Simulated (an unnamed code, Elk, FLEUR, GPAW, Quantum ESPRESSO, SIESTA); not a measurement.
# SiC (P6_3mc, 4 atoms in the cell) computed with different codes at matched settings

Self-consistent single point.

```
CELL_PARAMETERS angstrom
      3.02065     0.00000     0.00000
     -1.51032     2.61596     0.00000
      0.00000     0.00000     4.95847
ATOMIC_POSITIONS crystal
  Si 0.33333 0.66667 0.49960
  Si 0.66667 0.33333 0.99960
  C  0.33333 0.66667 0.87540
  C  0.66667 0.33333 0.37540
```

Shared settings, as the unnamed code writes them: kpoints.mp_grid.grid = 5 5 3; scf.occupations.method = fixed. Potentials and cutoffs stand in the table.

| code | model | largest force (eV/Å) | gap on the mesh (eV) | cutoff |
|---|---|---|---|---|
| GPAW | PBE, GPAW PAW datasets PBE (gpaw-data 1.0.1) | 0.003 | 2.817 | 950 eV |
| FLEUR | PBE, all-electron FLAPW (FLEUR), scalar-relativistic valence | – | 2.833 | Kmax 4.6 1/bohr |
| unnamed code | PBE, default PAW files | 0.005 | 2.830 | 420 eV |
| Elk | PBE, all-electron FP-LAPW, Elk's shipped species files, default APW+lo basis | – | 2.851 | rgkmax 7 |
| SIESTA | GGA PBE, numerical atomic orbitals DZP, PseudoDojo PBE standard norm-conserving potentials (rewritten from UPF to PSML) | 0.050 | 2.816 | grid 300 Ry |
| Quantum ESPRESSO | PBE, GBRV 1.5 ultrasoft (PBE) pseudopotentials | 0.005 | 2.836 | 40 Ry |

A dash marks a value that a program does not give, or that is left out as unsure.

Gaps are read on the mesh. Another mesh or the band path gives a smaller gap, so these values are not converged in the mesh.

The spread over the programs that give each value: largest force within 0.047 eV/Å; gap on the mesh within 0.035 eV.

SIESTA uses small atom-centred bases, whose incompleteness enters pressures, forces and empty levels differently from a plane-wave cutoff. FLEUR and Elk treat all electrons, but the usual bases taken here (sphere radii, linearisation, local orbitals, empty states) were not tested for convergence, so the values are no reference for the others. In the pressure, SIESTA (by 2.41) lies more than 1 GPa from the median of the plane-wave programs.

On the base mesh (13 13 7) the same programs gave: the unnamed code pressure 16.77 GPa, gap on the mesh 2.277 eV; Quantum ESPRESSO pressure 16.71 GPa, gap on the mesh 2.283 eV; GPAW gap on the mesh 2.264 eV; Elk gap on the mesh 2.287 eV; FLEUR gap on the mesh 2.280 eV; SIESTA pressure 19.14 GPa, gap on the mesh 2.259 eV.

The values differ from the base mesh's, so the mesh still matters here: the table compares the programs at equal settings.

The starting cell comes from a database of computed structures (which also holds hypothetical and non-ambient phases and stackings), without a prior relaxation at this level. Its lattice was rescaled by a random factor within 2.5 % of one.

Left out of this page: ABINIT (with a known weakness of the program); CP2K (on another mesh).

Keys are those of the unnamed code.
